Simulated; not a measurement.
Start from a 12-atom supercell of TiSe2 in the CdI2 type structure (space group P-3m1, No. 164; a = 3.481 Å, c = 5.872 Å; layered, stacked along the Cartesian z axis) at its relaxed geometry.

Calculations: unnamed code, PBE-D3(BJ), PAW, cutoff 420 eV, no SOC.

Base values:

```
Quantity   Result
--------  -------
Pressure  0.0 GPa
```

One thing is altered: one Se atom is added in an open site, starting 2.20 Å from the nearest host atom, atoms relaxed at fixed cell, starting from a slightly rattled geometry.

Problem. What happens to the final site of the added atom, largest displacement of a host atom from its site in the perfect cell and pressure?

Solution. The final site of the added atom comes out as 2 Ti at 2.45–3.42 Å and 6 Se at 2.47–2.74 Å; the largest displacement of a host atom from its site in the perfect cell comes out as 0.29 Å; the pressure goes from zero to 8.0 GPa.

The cell is small, so the values are those of an ordered compound at a high defect concentration; dilute-limit values will differ. All final runs are without spin polarisation. The defect cell is not spin-polarised.
